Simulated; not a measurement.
Starting geometry of a relaxation of a model of amorphous B₂₄O₃₆, as a machine-learned potential (CHGNet) left it. It is a model cell: composition and starting density were chosen by hand, and all elements were melted together.

```
B2O3
1.0
    9.00301     0.00000     0.00000
    0.00000     9.00301     0.00000
    0.00000     0.00000     9.00301
B O
24 36
Cartesian
  0.81601   7.72539   6.07767
  4.00692   1.80736   7.90691
  3.63402   8.62682   4.87440
  6.63270   1.97927   1.56157
  0.26842   5.45632   2.00623
  1.68577   5.33859   6.12770
  1.02901   7.71843   1.18401
  8.72539   3.91076   5.30568
  7.10980   4.39350   7.26299
  7.84302   7.59777   0.09521
  2.75056   1.49547   3.48606
  4.43825   5.52103   2.38956
  4.58392   3.05774   2.58689
  6.62957   6.78810   7.14655
  8.24872   8.67008   4.45772
  5.23095   0.30607   0.57856
  5.92647   7.88934   4.91255
  6.95897   5.99737   2.02437
  3.22244   3.97254   7.57357
  8.17100   2.94745   8.96716
  3.47888   7.59109   1.27879
  0.40036   1.87236   3.95505
  1.39536   3.92047   0.31596
  2.43750   0.29930   6.88830
  2.66330   4.07795   8.83566
  8.84811   7.61739   5.12663
  3.50784   8.67885   6.24396
  0.06675   8.17878   0.31509
  1.62818   2.27485   3.46131
  8.56682   2.74773   4.60238
  0.74251   6.73750   2.08868
  4.24018   3.06206   7.39197
  7.29491   7.77917   7.83310
  3.96114   1.88974   2.96697
  5.74335   5.84277   2.60508
  7.64530   4.37915   6.01099
  0.88555   4.63198   5.27528
  0.46618   3.23194   8.56940
  6.20125   0.67782   1.47088
  5.85415   2.99277   2.04575
  5.01656   1.14141   8.50837
  1.14465   8.96495   6.59578
  3.48578   6.38959   1.93032
  1.04093   4.45691   1.51841
  7.15522   3.32208   8.13129
  2.28413   8.25646   1.07412
  4.60598   8.11371   0.72815
  7.91326   2.27226   1.12018
  7.99458   5.19068   2.44226
  3.97334   4.26727   2.73858
  8.99284   0.58171   3.77669
  7.14116   6.93269   1.04677
  4.69187   8.01253   4.30312
  2.71859   1.29466   7.76872
  6.06050   6.99365   5.92801
  2.69264   0.26210   4.10128
  6.51020   5.53580   7.72291
  6.88961   8.71260   4.39231
  1.46163   6.61809   6.56173
  2.85690   4.75409   6.53281
```

These are PBE, scalar-relativistic without spin-orbit coupling (plane waves to 420 eV, PAW) values and carry that method's errors. Sampling: the zone centre alone; Fermi-Dirac width 0.02 eV; no spin polarisation. The cell may change its shape at fixed volume.

Neighbours within B-B 1.97 Å, B-O 1.62 Å, O-O 1.58 Å count as bonded. Two cations that share two anions don't count as bonded, nor two that share one unless they lie closer than B-B 1.80 Å.

Question: What does the relaxation do?

Answer: The energy falls by 12 meV/atom in 29 steps, and the largest force component goes from 0.32 to 0.018 eV/Å. The calculation finished and met its thresholds. Stress components of up to 1.7 GPa stay. Mean coordination at one set of cut-offs (metal atoms count anions alone where O, N, F or Cl are present): B 3.00 to 3.00, O 2.00 to 2.00.

Question: How do the atoms move (Å, apart from the cell's own change and a common shift)?

Answer: 
| atom | dx | dy | dz |
|---|---|---|---|
| O53 | 0.44 | 1.07 | 0.18 |
| O56 | 0.33 | 0.77 | 0.42 |
| O44 | -0.87 | -0.18 | -0.03 |
| O32 | -0.32 | 0.07 | 0.70 |
| B3 | 0.30 | 0.62 | 0.23 |
| O25 | -0.62 | 0.28 | 0.12 |
| O49 | -0.12 | 0.40 | 0.55 |
| O48 | -0.23 | -0.28 | -0.57 |
| B17 | 0.25 | 0.54 | 0.04 |
| O57 | -0.19 | 0.00 | -0.52 |
| B23 | -0.55 | 0.02 | -0.07 |
| B20 | -0.22 | -0.09 | -0.44 |
| O51 | 0.43 | -0.24 | -0.02 |
| O29 | 0.05 | -0.16 | -0.44 |
| O55 | 0.00 | 0.46 | -0.05 |
| O28 | 0.00 | -0.43 | 0.08 |
| B2 | -0.23 | 0.00 | 0.37 |
| B19 | -0.34 | 0.00 | 0.27 |
| O58 | 0.41 | 0.13 | -0.05 |
| O37 | 0.23 | -0.19 | -0.30 |
| O36 | 0.37 | 0.10 | -0.17 |
| O45 | -0.15 | 0.03 | -0.39 |
| O34 | -0.01 | 0.13 | -0.39 |
| O38 | -0.26 | 0.00 | -0.31 |
| O60 | -0.11 | -0.38 | 0.02 |
| O35 | -0.06 | 0.29 | 0.22 |
| O52 | -0.04 | -0.36 | -0.06 |
| B9 | 0.00 | 0.04 | -0.36 |
| B5 | -0.26 | 0.00 | 0.24 |
| B22 | 0.22 | -0.18 | -0.22 |
| B8 | 0.24 | -0.09 | -0.22 |
| B4 | -0.06 | -0.14 | -0.30 |
| O42 | 0.14 | -0.21 | 0.20 |
| B15 | 0.31 | -0.08 | 0.02 |
| B7 | 0.00 | -0.31 | 0.08 |
| O31 | 0.12 | -0.25 | 0.16 |
| B11 | 0.15 | 0.25 | -0.12 |
| O59 | 0.21 | -0.18 | -0.15 |
| O30 | 0.20 | -0.16 | -0.17 |
| B10 | 0.02 | -0.31 | 0.03 |
| O43 | -0.01 | 0.03 | 0.31 |
| B6 | 0.12 | -0.22 | -0.16 |
| O47 | -0.16 | -0.02 | 0.24 |
| O46 | -0.09 | -0.27 | 0.00 |
| O54 | -0.12 | -0.03 | 0.25 |
| B18 | -0.07 | 0.10 | 0.25 |
| O41 | -0.21 | -0.05 | 0.17 |
| O50 | 0.25 | 0.07 | 0.08 |
| O33 | 0.12 | -0.22 | -0.01 |
| B12 | 0.07 | 0.12 | 0.21 |
| B1 | 0.17 | -0.15 | 0.03 |
| O40 | 0.08 | -0.03 | -0.21 |
| B13 | 0.14 | 0.05 | -0.17 |
| B24 | 0.03 | -0.10 | 0.19 |
| B21 | -0.11 | -0.08 | 0.16 |
| B16 | -0.15 | -0.08 | 0.13 |
| B14 | -0.01 | 0.06 | -0.19 |
| O26 | 0.15 | -0.07 | 0.09 |
| O39 | -0.03 | -0.14 | -0.05 |
| O27 | 0.05 | 0.01 | 0.10 |
